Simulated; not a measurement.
Start from Bi$_{2}$Se$_{3}$ in the Bi2Te3 type structure (space group R-3m, No. 166; a = 4.082 Å, c = 27.664 Å (hexagonal axes)).

The change: the layers are restacked (one layer a cell, next layer shifted by [0, 0], start P-3m1; shifts [u, v] are in units of the layer's in-plane vectors (at 120° in hexagonal layers), while a₁, a₂ are such vectors taken at 60°) and relaxed.

Levels (PAW, earlier PAW set): PBEsol-D3(BJ) (420 eV, without spin-orbit coupling); r2SCAN (500 eV, spin-orbit coupling left out).

The geometry is relaxed with PBEsol-D3(BJ).

| Property | Result |
|---|---|
| PBEsol-D3(BJ) band gap | 0.11 eV |
| PBEsol-D3(BJ) gap character | direct at Γ |
| PBEsol-D3(BJ) width of the top valence band | 1.81 eV |

How does going to r2SCAN change the band gap, gap character and width of the top valence band?

The band gap goes up by 0.36 eV, from 0.11 eV to 0.47 eV; the gap character (in this cell's own zone, which can be folded) stays direct at Γ; the width of the top valence band grows by 0.05 eV (1.81 eV → 1.86 eV).

Single points use the geometry relaxed with PBEsol-D3(BJ). Spin-orbit coupling, missing from the scalar runs, can matter with Bi. No phonon test of stability was made. All final runs are without spin polarisation. A zero or small gap of Bi2Se3 can be the functional's error rather than a property of the material. Labels are those of the standard path for the cell's own space group.
